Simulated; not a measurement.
Start from BeSe in the zinc blende structure (space group F-43m, No. 216).

```xyz
2
Lattice="0.0000 2.5645 2.5645 2.5645 0.0000 2.5645 2.5645 2.5645 0.0000" Properties=species:S:1:pos:R:3 pbc="T T T"
Se     3.8467     3.8467     3.8467
Be     0.0000     0.0000     0.0000
```

Levels (PAW): PBEsol (420 eV, no SOC); r2SCAN (500 eV, no spin-orbit coupling); HSE06 (420 eV, scalar-relativistic without spin-orbit coupling).

At the geometry relaxed with PBEsol, these levels gave the following band gaps, in shuffled order: (a) 3.08 eV, (b) 3.45 eV, (c) 2.47 eV.

Task: Match each gap to its level.

Result: (a) r2SCAN; (b) HSE06; (c) PBEsol.

Single points use the geometry relaxed with PBEsol. The hybrid gap comes from the SCF mesh plus the semilocal run's edge points and a few special points and is an upper bound. Whether these cells are dynamically stable was not tested.
